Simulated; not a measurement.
Base system: SrIF (space group P4/nmm, No. 129; a = 4.200 Å, c = 8.917 Å; a cell from a computed database, its experimental status unchecked; layered, stacked along the Cartesian z axis).

Levels (PAW): PBEsol (420 eV, without spin-orbit coupling); HSE06 (420 eV, scalar-relativistic without spin-orbit coupling).

Its gap is 4.34 eV with PBEsol and 5.51 eV with HSE06.

The change: a hydrostatic pressure of 0.7 GPa.

With PBEsol the gap becomes 4.22 eV.

Question: If the HSE06 correction stayed the same, what would the HSE06 gap be, and what does the HSE06 run give?

Answer: A rigid correction of +1.17 eV gives 5.39 eV. The HSE06 run gives 5.36 eV, so the two effects roughly add.

Single points use the geometry relaxed with PBEsol. With I present, leaving out spin-orbit coupling can change the band edges. Load acts through the strain it causes; cell and atoms are relaxed under it. No phonon test of stability was made. No dispersion term is included in the PBEsol runs.
